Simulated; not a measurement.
## Mg2Ge, response to strain

Consider Mg2Ge in the anti-fluorite structure (space group Fm-3m, No. 225; a = 6.3644 Å).

Strains are applied to the cell and any free atomic positions relax.

Method: PBEsol/PAW, spin-orbit coupling left out.

```tsv
isotropic strain (%)	pressure (GPa)
-3	5.8
-2.5	4.7
-2	?
-0.5	0.8
0	0.0
0.5	-0.8
2	-2.8
2.5	-3.3
3	-3.9
```

Problem. Fit P = P₀ − Bδ + Cδ² with δ = (1 + ε)³ − 1 to the rows shown and predict the withheld row.

Solution. Least squares on the printed values gives P₀ = 0.0 GPa, B = 54.3 GPa, C = 139 GPa (largest residual 0.1 GPa); this predicts 3.7 GPa, and the run gives 3.6 GPa, in agreement.

Stability against distortions was not tested. All final runs are without spin polarisation.
